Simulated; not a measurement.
O on the 1x1 (100) surface of rock-salt TiN (cut with top plane N + Ti), one in a 2x2 cell, started at the site 'top Ti'

Host crystal: rock-salt TiN, a metal or without a clear band gap (PBE).

Level of theory: r2SCAN, at the PBE geometry and the start's symmetry (plane waves to 500 eV, PAW).

Set-up: 33 atoms, 6.5 Å thick at the start under the adsorbate (thin: gaps and levels are the slab's own); mesh 5x5x1; 0.1 eV smearing; dipole correction on; single point; on the structure that PBE left under its start's symmetry; spin-polarised, no spin-orbit, no U, no dispersion correction. The starting moment vanished. The program's check for a lower electronic state was not made. At the end it is bonded to Ti. In PBE it is, or lies within 0.03 eV of, the lowest of the starts that converged; the order may differ at this level.

```yaml
adsorption energy against ½ O2(g) at the same level: -3.18 eV
work_function_of_the_top_face: 5.53 eV
change_of_the_work_function: 2.80 eV
change_of_the_step_from_the_bottom_to_the_top_vacuum_level_against_the_clean_slab: 2.76 eV
height of the binding atom over the mean of the host atoms within 0.3 Å of the top one: 1.637 Å
magnetic_moment_of_the_cell: 0.00 μB
nearest_host_atoms_of_the_binding_atom: Ti at 1.64 Å, N at 3.03 Å, N at 3.03 Å
cost: very roughly 15 core-minutes
```

A negative adsorption energy means that the adsorbate is more stable on the surface than in its reference.
